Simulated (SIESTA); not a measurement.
**Relaxation of cell and atoms of HgI2 (Cmc2_1, 6 atoms in the cell) at several settings**

```
CELL_PARAMETERS angstrom
      2.36680    -3.70415     0.00000
      2.36680     3.70415     0.00000
      0.00000     0.00000    13.94300
ATOMIC_POSITIONS crystal
  Hg 0.34140 0.65860 0.99610
  Hg 0.65860 0.34140 0.49610
  I  0.08940 0.91060 0.86320
  I  0.91060 0.08940 0.36320
  I  0.59310 0.40690 0.12890
  I  0.40690 0.59310 0.62890
```

Base: GGA PBEsol, numerical atomic orbitals DZP, PseudoDojo PBEsol standard norm-conserving potentials (rewritten from UPF to PSML) in SIESTA 5.4.2. Its settings: XC.functional = GGA; XC.authors = PBEsol; potentials = PseudoDojo PBEsol standard; PAO.BasisSize = DZP; PAO.EnergyShift = 0.01 Ry; MeshCutoff = 400 Ry; kgrid.MonkhorstPack = 4 4 2 shifted by 0.5 0.5 0.5; OccupationFunction = FD; ElectronicTemperature = 0.1 eV; MaxSCFIterations = 150; SCF.Mixer.Method = Pulay; SCF.Mixer.Weight = 0.2; SCF.Mixer.History = 8; SCF.DM.Tolerance = 1.0E-04. Starting volume 40.75 Å³ per atom.

Each line gives the change from the base single point and the result:

- MeshCutoff: 400 Ry → 560 Ry; MD.TypeOfRun: default → CG; MD.Steps: default → 40; MD.MaxForceTol: default → 0.02 eV/Ang; MD.VariableCell: default → true; MD.MaxStressTol: default → 0.05 GPa: pressure -0.01 GPa; largest force (vector length) 0.011 eV/Å; final cell a = b = 4.1158 Å, c = 12.6733 Å, α = β = 90.00°, γ = 119.41°; final volume per atom 31.17 Å³; relaxation steps 31; free energy against the base single point -241.0 meV/atom.
- MD.TypeOfRun: default → CG; MD.Steps: default → 40; MD.MaxForceTol: default → 0.02 eV/Ang; MD.VariableCell: default → true; MD.MaxStressTol: default → 0.05 GPa; Target.Pressure: default → -2 GPa: pressure -2.00 GPa; largest force (vector length) 0.018 eV/Å; final cell a = b = 4.1816 Å, c = 13.5807 Å, α = β = 90.00°, γ = 119.44°; final volume per atom 34.47 Å³; relaxation steps 27; free energy against the base single point -214.6 meV/atom.

The starting cell comes from a database of published, mostly measured structures (it also holds non-ambient and calculated ones), without a prior relaxation at this level. Both relaxations leave the starting structure: its separate HgI2 molecules, with two short Hg–I bonds each, join into nearly hexagonal layers of the CdI2 kind, with six I around each Hg. The drops in volume and energy therefore belong to a change of structure, not to a mere contraction of the starting phase. No dispersion correction was used. Values carry the incompleteness of an atom-centred basis.

Left out of this page: 1 run of the series held back from this collection.
